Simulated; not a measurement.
## Thickness series in BeS

The parent structure is BeS in the zinc blende structure (space group F-43m, No. 216; a = 4.8760 Å). Axes: x, y, z lie along the cube axes.

Free-standing slabs (2 atom(s) a layer) normal to [110] with 15 Å of vacuum; in-plane cell held at bulk.

Calculations: PBE, PAW, 420 eV (scalar-relativistic without spin-orbit coupling).

Computed cases, in order: 1 layer; 2 layers; 3 layers; 4 layers; 5 layers; 6 layers; 7 layers.

Q: Between which two neighbouring cases does the gap turn between direct and indirect?

A: Between 1 layer (3.18 eV, direct at U) and 2 layers (4.07 eV, indirect, Γ → Γ–X (92 % along)). The whole series: 1 layer: 3.18 eV, direct at U; 2 layers: 4.07 eV, indirect, Γ → Γ–X (92 % along); 3 layers: 2.20 eV, indirect, Z → X; 4 layers: 3.14 eV, indirect, Γ → X; 5 layers: 2.71 eV, indirect, Γ → X; 6 layers: 2.93 eV, indirect, Γ → X; 7 layers: 2.72 eV, indirect, Γ → X.

The atoms were relaxed. The 1-layer case is not a bonded sheet but an array of separate zigzag Be–S chains, 4.88 Å apart; from 2 layers on, bonds join the chains. Stability against distortions was not tested. k-point labels follow each cell's own Brillouin zone.
